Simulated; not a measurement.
**A computed series for Hf: response to strain**

Base system: Hf in the hcp (Mg type) structure (space group P6_3/mmc, No. 194; a = 3.204 Å, c = 5.072 Å; relaxed with 0.1 eV smearing). Axes: x lies along a and z along c of the hexagonal cell.

Strains are applied to the cell and any free atomic positions relax; under biaxial strain the out-of-plane vector relaxes too.

All numbers come from Kohn–Sham DFT with the PBE functional, run with PAW and 420 eV plane waves, spin-orbit coupling left out, earlier PAW set.

Notes on the quantities. pressure: mean of the normal stresses, compression positive.

```tsv
case	shortest interatomic distance	pressure
base	3.139 Å	0.0 GPa
biaxial strain −4.54 %, plane normal [001], relaxed out of plane	?	?
biaxial strain −3.36 %, plane normal [001], relaxed out of plane	3.096 Å	4.9 GPa
biaxial strain −0.48 %, plane normal [001], relaxed out of plane	3.141 Å	0.7 GPa
isotropic strain −0.90 %	3.111 Å	3.0 GPa
isotropic strain +2.29 %	3.211 Å	-6.4 GPa
uniaxial strain ε_zz = +2.00 %	3.180 Å	-2.1 GPa
```

**Question.** Fill in the withheld entries from the trend.

**Answer.** 
- biaxial strain −4.54 %, plane normal [001], relaxed out of plane, shortest interatomic distance: 3.058 Å
- biaxial strain −4.54 %, plane normal [001], relaxed out of plane, pressure: 6.7 GPa

No phonon test of stability was made. All final runs are without spin polarisation.
